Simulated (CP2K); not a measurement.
**Short convergence ladders for Bi₂Se₃ (R3m, 5 atoms in the cell)**

```
Bi2Se3
1.0
    9.89055     0.00000     0.00000
    9.01540     4.06762     0.00000
    9.01540     1.93967     3.57537
Bi Se
2 3
Direct
  0.40274   0.40274   0.40274
  0.59900   0.59900   0.59900
  0.00000   0.00000   0.00000
  0.21200   0.21200   0.21200
  0.78800   0.78800   0.78800
```

Base method: PBE, GPW, DZVP-MOLOPT-SR-GTH basis, GTH-PBE potentials (GTH_POTENTIALS) run with CP2K.

Base settings: CUTOFF = 400 Ry; REL_CUTOFF = 40 Ry; SMEAR/METHOD = FERMI_DIRAC; ELECTRONIC_TEMPERATURE = 232.09 K; KPOINTS/SCHEME = MONKHORST-PACK 3 3 3; XC_FUNCTIONAL = PBE; Bi/BASIS_SET = DZVP-MOLOPT-SR-GTH-q5; Bi/POTENTIAL = GTH-PBE-q5; Se/BASIS_SET = DZVP-MOLOPT-SR-GTH-q6; Se/POTENTIAL = GTH-PBE-q6.

**The k-point mesh**

Moved along: GAMMA_CENTERED.

The second cell is the first with its lattice scaled by 0.98.

Only quantities that move along the ladder and can be compared are tabulated.

```tsv
KPOINTS/SCHEME	free energy less the last step's (meV/atom)	energy of the compressed cell less the first (meV/atom)	pressure (GPa)	largest difference of a force vector from the last step's (eV/Å)	gap on the mesh (eV)
MONKHORST-PACK 2 2 2	186.57	73.77	4.57	0.835	0.222
MONKHORST-PACK 3 3 3	2.47	50.34	2.56	0.172	0.297
MONKHORST-PACK 5 5 5	-1.04	50.54	2.59	0.060	0.287
MONKHORST-PACK 6 6 6	0.10	51.05	2.63	0.031	0.283
MONKHORST-PACK 8 8 8	0.00	51.27	2.65	0.000	0.277
```

Coarsest KPOINTS/SCHEME that holds the energy of the compressed cell less the first within 2 meV/atom of the last step, with all finer ones: MONKHORST-PACK 3 3 3; the step before is off by 23 meV/atom.

Coarsest KPOINTS/SCHEME that holds the forces within 0.02 eV/Å: not settled: the last two steps still differ by 0.031 eV/Å, over half the tolerance, so the ladder does not show it.

The energy difference between the two cells stays within 1 meV/atom of the last step's from MONKHORST-PACK 3 3 3 on, the total only from MONKHORST-PACK 6 6 6 on: much of the error is common to both cells and cancels.

**Shifted k-point meshes**

Shifted meshes do not hold Γ, so a gap read on them misses any band edge there.

Only quantities that move along the ladder and can be compared are tabulated.

```tsv
KPOINTS/SCHEME	free energy less the last step's (meV/atom)	pressure (GPa)	largest difference of a force vector from the last step's (eV/Å)	gap on the mesh (eV)
MONKHORST-PACK 2 2 2	155.51	4.13	0.384	0.752
MONKHORST-PACK 4 4 4	-3.01	2.51	0.071	0.459
MONKHORST-PACK 6 6 6	0.17	2.63	0.034	0.370
MONKHORST-PACK 8 8 8	0.08	2.65	0.006	0.331
MACDONALD 9 9 9 0.05555555556 0.05555555556 0.05555555556	0.00	2.64	0.000	0.320
```

Coarsest KPOINTS/SCHEME that holds the pressure within 1 GPa of the last step, with all finer ones: MONKHORST-PACK 4 4 4; the step before is off by 1.5 GPa.

Coarsest KPOINTS/SCHEME that holds the forces within 0.02 eV/Å of the last step, with all finer ones: MONKHORST-PACK 8 8 8; the step before is off by 0.034 eV/Å.

Coarsest KPOINTS/SCHEME that holds the free energy within 0.5 meV/atom of the last step, with all finer ones: MONKHORST-PACK 6 6 6; the step before is off by 3.0 meV/atom.

**The width of Fermi-Dirac smearing**

The mesh stays at the base's, so the ladder's end is converged at best in this setting alone.

Narrow widths need finer meshes than wide ones, so the last steps can hold mesh noise.

Only quantities that move along the ladder and can be compared are tabulated; pressure and forces are left out, as mesh noise rules them at narrow widths.

```tsv
ELECTRONIC_TEMPERATURE	free energy less the last step's (meV/atom)	energy extrapolated to zero width less the last step's (meV/atom)
11604.5 K	-642.76	161.11
5802.26 K	-94.98	45.90
2320.9 K	-4.81	2.84
1160.45 K	0.00	0.00
```

Widest ELECTRONIC_TEMPERATURE that holds the free energy within 2 meV/atom: not settled: the last two steps still differ by 4.8 meV/atom, over half the tolerance, so the ladder does not show it.

Widest ELECTRONIC_TEMPERATURE that holds the energy extrapolated to zero width within 2 meV/atom: not settled: the last two steps still differ by 2.8 meV/atom, over half the tolerance, so the ladder does not show it.

On the base run: the starting cell has typed, rounded lattice constants, without a prior relaxation at this level. Its lattice was rescaled by up to half a per cent. One atom was moved a little off its site on purpose. Spin-orbit coupling is off. Values carry the incompleteness of an atom-centred basis.
